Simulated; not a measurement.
Input:

```xyz
5
Lattice="3.8927 0.0000 0.0000 -1.9464 3.3712 0.0000 0.0000 0.0000 5.8438" Properties=species:S:1:pos:R:3 pbc="T T T"
La     0.0000     2.2475     1.4057
La     1.9464     1.1237     4.4381
O      0.0000     0.0000     0.0000
O      0.0000     2.2475     3.7994
O      1.9464     1.1237     2.0444
```

No spin polarisation.

Calculations: plane-wave PAW DFT at the r2SCAN level (unnamed code 500 eV), scalar-relativistic without spin-orbit coupling, earlier PAW set. k-mesh 10×10×6 (Γ-centred); smearing 0.05 eV (Fermi–Dirac).

Question: What smallest direct gap does the calculation give?

Answer: 4.33 eV.

Question: What is the computed electron mass (principal values)?

Answer: 1.2 mₑ (at K).

Question: What is the computed gap character?

Answer: Indirect, L → K.

Question: What is the computed band gap?

Answer: 4.21 eV.

Load acts through the strain it causes; cell and atoms are relaxed under it. Effective masses come from finite differences of ±0.01 Å⁻¹. One number stands for values within 4 % of each other. No phonon test of stability was made. No other phases were tried under pressure. The cell was made from La2O3 (space group P-3m1, No. 164) by this change: pressure 9 GPa.
